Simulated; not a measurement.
ZnSnP2 (I-42d, No. 122, 8 atoms in the cell; start mp-4175), treated with PBE (PAW).

Settings: plane-wave cutoff 520 eV, 8×8×8 k mesh, Fermi–Dirac smearing 0.01 eV, scalar-relativistic PAW data made under PBE.

Cell (relaxed at this level):

```xyz
8
Lattice="-2.8513 2.8513 5.7174 2.8513 -2.8513 5.7174 2.8513 2.8513 -5.7174" Properties=species:S:1:pos:R:3 pbc="T T T"
Zn     0.0000     2.8513     2.8587
Zn     0.0000     0.0000     0.0000
Sn     2.8513     0.0000     2.8587
Sn     0.0000     0.0000     5.7174
P      1.2987     1.4256     1.4294
P     -1.4256     1.5526     4.2881
P      1.5526     1.4256     7.1468
P      4.2769     1.2987    -1.4294
```

Problem. What does this level give for the bulk modulus?

Solution. 
bulk modulus: 65.1 GPa

Note: the bulk modulus is −V dP/dV from two relaxed cells at ±2 % in volume; the relaxation could not lower the start's symmetry, so the cell can be a saddle point above a distorted one.

Spin–orbit coupling is not included.

Static lattice: no zero-point or thermal effects.

It cost very roughly 4 core-minutes of CPU time.

A start named mp-… is a Materials Project structure, which need not be a measured phase.

The program is a code for electronic structure.
